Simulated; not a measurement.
Adsorption energy and surface dipole of H on the 1x1 (111) surface of rock-salt TiN (cut with top plane N), one in a 2x2 cell, started at the site 'bridge N (span 1.7 Å)', worked from the runs' numbers; total energies count from the potentials' own zero.

Host crystal: rock-salt TiN, a metal or without a clear band gap (PBE).

Computed with r2SCAN, at the PBE geometry (plane waves to 500 eV, PAW).

Slab: 29 atoms, 6.9 Å thick at the start under the adsorbate (thin: gaps and levels are the slab's own); k 5x5x1, smearing 0.1 eV, dipole-corrected; single point; on the structure that PBE left under its start's symmetry; no spin, no spin-orbit, no U, no dispersion correction. At the end it is bonded to N. In PBE it is, or lies within 0.03 eV of, the lowest of the starts that converged; the order may differ at this level.

```csv
quantity,value
slab with the adsorbate,-36268.454 eV
"clean slab, same cell and mesh",-36251.487 eV
"reference, ½ H2(g)",-15.945 eV
area of the cell,31.24 Å²
change of the step from the bottom to the top vacuum level,-1.614 eV
```

Question: What is the adsorption energy against this reference?

Answer: E(slab + adsorbate) − E(slab) − E(reference) = -1.02 eV, so in this state the adsorbate is more stable than in the reference, at a coverage of 3.20 a nm².

Question: What dipole does adsorption add to the slab along the outward normal (Helmholtz relation, ε₀ = 0.005526 e/(V·Å))?

Answer: p = −ε₀·A·ΔV = 0.279 e·Å = 1.34 D; its positive end points to the vacuum, which lowers the vacuum level.
